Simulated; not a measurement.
Base system: SrVO3 in the cubic perovskite structure (space group Pm-3m, No. 221; a = 3.809 Å). Axes: x, y, z lie along the cube axes.

Calculations: DFT with PBEsol, PAW potentials and a 420 eV plane-wave cutoff, scalar-relativistic without spin-orbit coupling.

Strains are applied to the cell and any free atomic positions relax; under stress the whole cell relaxes.

One change was made to it. Results:

The energy rises by 25 meV/atom; the shortest interatomic distance stays 1.905 Å.

Task: Which of these changes matches the shifts?
A. tensor shear ε_yz = −3.82 %
B. uniaxial strain ε_xx = −4.35 %
C. uniaxial stress, 0.5 GPa compression along x
D. isotropic strain +1.04 %

Result: A, tensor shear ε_yz = −3.82 %. For comparison, the energy relative to the base in the other runs: uniaxial strain ε_yy = +5.10 % gives +27 meV/atom; isotropic strain +1.04 % gives +6.5 meV/atom; uniaxial stress, 0.5 GPa compression along x gives 0.0 meV/atom; uniaxial strain ε_xx = −4.35 % gives +28 meV/atom.

Without a gap, meshes like the base's 12×12×12 leave anisotropic stresses uncertain by several tenths of a GPa, and small strain energies with them. Beyond what the load breaks, stability against distortions was not tested. Starting moments died away, wholly or in part, for the base; another magnetic solution may exist. No Hubbard U is applied, and correlation can decide whether such a compound is a metal. All final runs are without spin polarisation. An odd electron count without spin: SrVO3.
